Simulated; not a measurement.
Starting geometry of a relaxation of a model of amorphous C$_{60}$H$_{16}$, as a machine-learned potential (CHGNet) and a short ab initio anneal left it, thermal displacements included (the thermostat lags, so the frame can be far hotter than the set 300 K). It is a model cell: composition and starting density were chosen by hand, and all elements were melted together.

```
C15H4
1.0
    8.20118     0.00000     0.00000
    0.00000     8.20118     0.00000
    0.00000     0.00000     8.20118
C H
60 16
Cartesian
  5.66079   0.18565   4.88207
  1.59506   7.22018   1.47769
  0.13146   7.90592   4.40533
  1.20606   4.55298   7.38512
  6.05095   5.43662   5.12292
  1.11415   2.34723   4.21147
  2.32464   2.03570   5.01711
  7.45161   3.49350   4.55328
  7.27336   7.90038   5.34886
  7.09230   1.66324   0.76492
  7.32710   8.08699   2.24265
  3.50862   5.11338   4.35060
  5.58209   5.52657   6.66357
  3.27277   2.07040   7.10362
  2.08733   4.20858   6.31452
  7.95017   1.92763   6.54846
  5.87643   8.17962   7.78886
  1.76848   2.72680   0.78798
  3.67877   0.79458   6.41433
  5.04789   7.41026   0.51522
  7.75379   6.37915   7.75150
  0.84732   3.44509   0.06371
  6.02631   5.24070   0.81511
  3.01084   7.13790   1.34179
  5.08033   6.06860   1.20982
  4.58481   2.72372   3.15087
  8.05519   2.43194   5.11425
  1.14425   0.32195   1.02377
  1.49227   3.77948   3.96056
  3.96693   8.03170   0.84445
  4.21013   1.30746   0.93264
  6.56906   5.60829   7.72746
  2.51454   2.94119   6.10831
  4.93721   8.10149   6.32067
  5.24753   3.42549   3.95760
  3.74783   6.08060   1.71966
  0.74122   5.89930   7.58837
  4.80671   7.34305   4.15515
  0.28597   4.33982   3.79185
  3.04669   2.23823   0.30566
  4.25828   4.87885   6.87048
  8.07099   6.37478   4.03259
  0.09579   5.51143   2.84210
  2.73461   4.59006   3.43438
  2.66696   5.16863   2.15352
  2.93577   0.80477   5.25901
  7.67949   0.59901   6.55540
  3.32150   4.85964   5.82322
  1.29399   1.76694   1.70645
  5.64887   1.32077   0.10296
  7.11356   6.42061   4.92560
  7.40526   7.83992   7.68848
  7.81114   0.39509   0.81089
  4.60875   1.67087   2.28058
  7.74328   2.76900   7.81262
  1.01826   1.48402   2.93266
  6.15897   4.04969   4.66331
  4.86699   5.97810   4.19620
  1.26728   5.94617   1.96906
  0.11227   0.32611   3.08293
  1.14997   8.14523   4.79422
  1.70761   0.54936   8.14417
  5.61221   2.11397   7.60892
  1.54334   6.61265   7.44105
  6.72712   2.16493   1.59240
  5.50657   1.24690   2.51196
  4.16443   7.90667   3.48182
  5.64368   1.14827   4.32383
  7.52731   5.55501   2.32569
  6.60106   7.22639   2.28490
  2.66297   8.16391   4.60690
  4.62354   7.15024   6.29918
  6.15060   4.13959   1.30950
  3.59323   4.65530   7.76790
  6.82710   3.50757   7.58882
  2.36765   4.25850   1.59670
```

Computed with PBE-D3(BJ), scalar-relativistic without spin-orbit coupling (plane waves to 420 eV, PAW). Sampling: one k-point at (1/4, 1/4, 1/4); Fermi-Dirac width 0.05 eV; no spin polarisation. The cell may change its volume, not its shape.

Neighbours within C-C 1.80 Å, C-H 1.30 Å, H-H 0.90 Å count as bonded.

Task: What does the relaxation do?

Result: The energy falls by 199 meV/atom in 15 steps, and the largest force component goes from 7.55 to 0.015 eV/Å. The run converged. The volume changes by +7.0 %, to 590.2 Å³ (the energy change holds a step of up to some meV/atom where a fresh plane-wave basis is taken at the new cell). Stress components of up to 1.5 GPa stay. Mean coordination at one set of cut-offs (metal atoms count anions alone where O, N, F or Cl are present): C 3.23 to 3.23, H 1.00 to 1.00. A later run seeded with moments lost them.

Task: Which 6 atoms move most, and how (Å, apart from the cell's own change and a common shift)?

Result: 
| atom | dx | dy | dz |
|---|---|---|---|
| H65 | 0.36 | 0.17 | -0.17 |
| H68 | -0.03 | -0.11 | 0.40 |
| H75 | 0.33 | -0.14 | -0.19 |
| H73 | -0.29 | 0.21 | 0.02 |
| H74 | 0.34 | -0.03 | 0.05 |
| C59 | 0.04 | 0.20 | 0.27 |
